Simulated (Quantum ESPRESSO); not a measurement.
Input and output of a self-consistent single point for Ni20Sn3B6 (Fm-3m, 29 atoms in the cell) (Quantum ESPRESSO).

Computed with LDA (PZ), PSlibrary PAW (LDA) pseudopotentials (plane waves; Quantum ESPRESSO).

```xyz
29
Lattice="-5.2996 0.0000 5.2996 0.0000 5.2996 5.2996 -5.2996 5.2996 0.0000" Properties=species:S:1:pos:R:3 pbc="T T T"
Ni    -3.4907     3.4907     0.0000
Ni    -1.8088     1.8088     0.0000
Ni    -3.4907     1.8088     5.2996
Ni    -1.8088     3.4907     5.2996
Ni    -3.4907     0.0000     3.4907
Ni    -1.8088     0.0000     1.8088
Ni    -1.8088     5.2996     3.4907
Ni    -3.4907     5.2996     1.8088
Ni     0.0000     3.4907     3.4907
Ni     0.0000     1.8088     1.8088
Ni    -5.2996     3.4907     1.8088
Ni    -5.2996     1.8088     3.4907
Ni    -4.0864     6.5127     6.5127
Ni    -6.5127     4.0864     4.0864
Ni    -6.5127     6.5127     6.5127
Ni    -4.0864     4.0864     4.0864
Ni    -6.5127     4.0864     6.5127
Ni    -4.0864     6.5127     4.0864
Ni    -4.0864     4.0864     6.5127
Ni    -6.5127     6.5127     4.0864
Sn    -2.6498     2.6498     2.6498
Sn    -7.9494     7.9494     7.9494
Sn     0.0000     0.0000     0.0000
B     -5.2996     5.2996     7.6818
B     -5.2996     5.2996     2.9173
B     -5.2996     7.6818     5.2996
B     -5.2996     2.9173     5.2996
B     -7.6818     5.2996     5.2996
B     -2.9173     5.2996     5.2996
```

Reference input (self-consistent single point, DFT, LDA (PZ), plane waves, PSlibrary PAW (LDA) pseudopotentials): ecutwfc = 55 Ry; ecutrho = 385 Ry; occupations = smearing; smearing = marzari-vanderbilt; degauss = 0.0099958 Ry; K_POINTS = automatic 3 3 3 0 0 0; conv_thr = 1e-10 Ry; mixing_beta = 0.5. This run's input differs from it in these lines:

```diff
@@ -18,3 +18,3 @@
   smearing = 'marzari-vanderbilt'
-  degauss = 0.0099958
+  degauss = 0.000146997
 /
```

Log, with long lists cut:

```
     Self-consistent Calculation

     iteration #  1     ecut=    55.00 Ry     beta= 0.50

---- Real-time Memory Report at c_bands before calling an iterative solver
           944 MiB given to the printing process from OS
           401 MiB allocation reported by mallinfo(arena+hblkhd)
------------------

     Threshold (ethr) on eigenvalues was too large:
     Diagonalizing with lowered threshold

---- Real-time Memory Report at c_bands before calling an iterative solver
          1224 MiB given to the printing process from OS
           429 MiB allocation reported by mallinfo(arena+hblkhd)
------------------

   [... lines left out ...]

---- Real-time Memory Report at c_bands before calling an iterative solver
          1280 MiB given to the printing process from OS
           481 MiB allocation reported by mallinfo(arena+hblkhd)
------------------

     total energy              =   -4976.68850874 Ry
     estimated scf accuracy    <          5.4E-10 Ry

     iteration # 17     ecut=    55.00 Ry     beta= 0.50

---- Real-time Memory Report at c_bands before calling an iterative solver
          1280 MiB given to the printing process from OS
           481 MiB allocation reported by mallinfo(arena+hblkhd)
------------------
     End of self-consistent calculation

   [... 17 lines left out ...]

   [... 17 lines left out ...]

   [... 17 lines left out ...]

   [... 17 lines left out ...]

     the Fermi energy is    14.5072 ev

!    total energy              =   -4976.68850874 Ry
     estimated scf accuracy    <          2.1E-11 Ry
     smearing contrib. (-TS)   =      -0.00000780 Ry
     internal energy E=F+TS    =   -4976.68850094 Ry

      -> PAW hartree energy AE =    2053.76375175 Ry
      -> PAW hartree energy PS =   -2044.32426726 Ry
      -> PAW xc energy AE      =   -3448.58371570 Ry
      -> PAW xc energy PS      =     981.74692257 Ry
      -> total E_H with PAW    =     513.98302325 Ry
      -> total E_XC with PAW   =   -3448.60275698 Ry

     convergence has been achieved in  17 iterations

   [... lines left out ...]

     Total force =     0.014076     Total SCF correction =     0.000008

          total   stress  (Ry/bohr**3)                   (kbar)     P=      -92.92
  -0.00063165   0.00000000   0.00000000          -92.92        0.00        0.00
   0.00000000  -0.00063165  -0.00000000            0.00      -92.92       -0.00
   0.00000000  -0.00000000  -0.00063165            0.00       -0.00      -92.92

   JOB DONE.
```

The run converged in 17 iterations. Against the reference run the free energy hardly moves (within 1 meV/atom), the pressure hardly changes (-9.28 to -9.29 GPa) and the largest force goes from 0.042 to 0.087 eV/Å. So narrow a smearing needs a far denser k-mesh than 3×3×3 in a metal, so the change in force can't be taken as a converged effect of the smearing width.

The starting cell comes from a database of computed structures (which also holds hypothetical and non-ambient phases and stackings), without a prior relaxation at this level. Its lattice was rescaled by a random factor within 2.5 % of one. Spin polarisation is off. With a pressure of about -9 GPa the cell is away from its equilibrium volume at this level.

Cost on one core of a shared machine: roughly 10 min.
